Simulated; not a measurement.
The parent structure is Sn in the diamond structure (space group Fd-3m, No. 227; a = 6.541 Å). Axes: x, y, z lie along the cube axes.

Calculations: PBEsol, without spin-orbit coupling, earlier PAW set.

Free-standing slabs (2 atom(s) a layer) normal to [110] with 15 Å of vacuum; in-plane cell held at bulk. Atoms relaxed from the ideal cut without spin polarisation and with its symmetry kept, so the surface chains stay flat: buckling and reconstruction, which could lower the energy, are left out.

One change was made to it. Results:

```json
[
 {"quantity": "excess energy per area of both faces (slab less bulk energy over the cell's area: twice a surface energy) (uncertain by up to 0.03 J/m²)", "base": "–", "after": "1.57 J/m²"},
 {"quantity": "band gap", "base": "zero", "after": "zero"},
 {"quantity": "shortest interatomic distance", "base": "2.832 Å", "after": "2.800 Å"}
]
```

Name the change that was made.
A) 2 layers
B) 7 layers
C) 6 layers
D) 4 layers
E) 3 layers

E, 3 layers. For comparison, the shortest interatomic distance in the other runs: 4 layers gives 2.825 Å; 6 layers gives 2.826 Å; 2 layers gives 2.774 Å; 7 layers gives 2.821 Å.

Slab and bulk use different k-meshes, which limits the precision of the excess energy. Whether these cells are dynamically stable was not tested. Gaps under 0.05 eV, about the width of the smearing, are given as zero.
